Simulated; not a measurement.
## BN: response to strain

Consider BN in the h-BN type structure (space group P6_3/mmc, No. 194; a = 2.506 Å, c = 6.616 Å; layered, stacked along the Cartesian z axis). Axes: x lies along a and z along c of the hexagonal cell.

Strains are applied to the cell and any free atomic positions relax; under stress the whole cell relaxes.

All numbers come from PBE-D3(BJ), no spin-orbit coupling, earlier PAW set.

Notes on the quantities. energy relative to the base: free energy F.

| variant | energy relative to the base | band gap | smallest direct gap | gap character |
|---|---|---|---|---|
| base | 0 meV/atom | 4.24 eV | 4.64 eV | – |
| uniaxial strain ε_xx = −0.88 % | (withheld) | (withheld) | 4.67 eV | indirect, k = (0.400, 0.267, 0) in the run's primitive reciprocal basis → Y |
| uniaxial strain ε_yy = −0.84 % | (withheld) | 4.24 eV | 4.67 eV | indirect, k = (0.267, 1/3, 0) in the run's primitive reciprocal basis → S |
| uniaxial stress, 8 GPa compression along x | (withheld) | 4.21 eV | 4.66 eV | indirect, k = (0.400, 0.267, 0) in the run's primitive reciprocal basis → Y |

Q: Complete the table.

A: 
- uniaxial strain ε_xx = −0.88 %, energy relative to the base: +1.9 meV/atom
- uniaxial strain ε_xx = −0.88 %, band gap: 4.22 eV
- uniaxial strain ε_yy = −0.84 %, energy relative to the base: +1.8 meV/atom
- uniaxial stress, 8 GPa compression along x, energy relative to the base: +2.1 meV/atom

Stability under load was not tested beyond the relaxation. Labels are those of the standard path for the cell's own space group.
